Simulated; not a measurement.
Levels about the gap of amorphous Ge$_{24}$S$_{48}$ (72 atoms in a cell of 1980 Å³, 2.75 g/cm³; zone centre alone, so wide bands show as single levels with stretches between that a denser mesh fills), at the geometry that PBE relaxed, where it gives 0.8 GPa on a denser mesh. The participation number counts the atoms over which a state spreads; weights are charges in smoothed Voronoi cells. The levels come from a single point, so bond lengths are those of that geometry. Method of the levels: PBE, scalar-relativistic without spin-orbit coupling. Sampling: the zone centre alone; Fermi-Dirac width 0.05 eV; no spin polarisation.

A CHGNet melt-quench gave the starting glass, which DFT then relaxed. The hot cell started wider than the set density and was brought back towards it in steps. It is the lowest in DFT energy of 4 quenches. It is a model cell: composition and starting density were chosen by hand, and all elements were melted together. No dispersion term was used. Its density started from a set value of 2.75 and ended at 2.75 g/cm³. The quench (nominally 86 K/ps over its main leg) was far faster than any real one, so the model tends to hold more defects than a real film. One small periodic cell is one sample of the glass; other quenches scatter about these values. The volume was held where the preparation left it and the shape relaxed, at a PBE pressure of 0.8 GPa. Stress components on the final sampling reach 0.8 GPa.

```json
[
 {"E - E(highest filled), eV": "-0.37", "filling": "filled", "participation number": "15.4", "largest on": "Ge, 3 neighbours", "weight S": "0.75", "weight Ge": "0.25"},
 {"E - E(highest filled), eV": "-0.33", "filling": "filled", "participation number": "13.6", "largest on": "S, 2 neighbours", "weight S": "0.80", "weight Ge": "0.20"},
 {"E - E(highest filled), eV": "-0.30", "filling": "filled", "participation number": "17.8", "largest on": "S, 2 neighbours", "weight S": "0.80", "weight Ge": "0.20"},
 {"E - E(highest filled), eV": "-0.26", "filling": "filled", "participation number": "9.9", "largest on": "S, 2 neighbours", "weight S": "0.84", "weight Ge": "0.16"},
 {"E - E(highest filled), eV": "-0.22", "filling": "filled", "participation number": "15.7", "largest on": "S, 2 neighbours", "weight S": "0.80", "weight Ge": "0.20"},
 {"E - E(highest filled), eV": "-0.12", "filling": "filled", "participation number": "5.2", "largest on": "S, 2 neighbours", "weight S": "0.89", "weight Ge": "0.11"},
 {"E - E(highest filled), eV": "0.00", "filling": "filled", "participation number": "10.1", "largest on": "Ge, 3 neighbours", "weight S": "0.70", "weight Ge": "0.30"},
 {"E - E(highest filled), eV": "1.19", "filling": "empty", "participation number": "14.8", "largest on": "S, 3 neighbours", "weight S": "0.69", "weight Ge": "0.31"},
 {"E - E(highest filled), eV": "1.29", "filling": "empty", "participation number": "21.5", "largest on": "Ge, 4 neighbours", "weight S": "0.68", "weight Ge": "0.32"},
 {"E - E(highest filled), eV": "1.42", "filling": "empty", "participation number": "19.1", "largest on": "S, 2 neighbours", "weight S": "0.70", "weight Ge": "0.30"},
 {"E - E(highest filled), eV": "1.46", "filling": "empty", "participation number": "28.6", "largest on": "S, 2 neighbours", "weight S": "0.68", "weight Ge": "0.32"},
 {"E - E(highest filled), eV": "1.55", "filling": "empty", "participation number": "31.9", "largest on": "S, 2 neighbours", "weight S": "0.69", "weight Ge": "0.31"},
 {"E - E(highest filled), eV": "1.67", "filling": "empty", "participation number": "43.3", "largest on": "Ge, 4 neighbours", "weight S": "0.64", "weight Ge": "0.36"},
 {"E - E(highest filled), eV": "1.72", "filling": "empty", "participation number": "40.2", "largest on": "S, 2 neighbours", "weight S": "0.68", "weight Ge": "0.32"}
]
```

Most localised among these is the filled level at -0.12 eV, on a S atom, which has 2 neighbours (Ge 2.20 Å, Ge 2.51 Å).
